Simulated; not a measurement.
For BeS (model structure, started from the PtS type, P4₂/mmc, No. 131, 4 atoms in the cell), PBEsol (PAW) gives:

```
Item                            Value
---------------------  --------------
lattice parameter a           3.257 Å
c axis length                 5.862 Å
enthalpy of formation  -0.313 eV/atom
```

Q: What does PBE-D3(BJ) (plane waves, PAW) give for the same quantities?

A: 
- lattice constant a: 3.239 Å (falls by 0.6 %)
- lattice parameter c: 5.855 Å (shrinks by 0.1 %)
- formation enthalpy: -0.266 eV/atom (moves by +0.047 eV/atom)

Changes are worked out from the printed values.

Unless a cell is named, each level is at its own relaxed cell (PBEsol 15.55, PBE-D3(BJ) 15.36 Å³/atom).

The program's density-functional and Hartree–Fock values are scalar-relativistic unless marked +SOC, with PAW data made under PBE.

A model structure was made by putting elements into a prototype or built by hand; it is no filed structure, need not be a known phase, and can be a saddle point held by its symmetry.
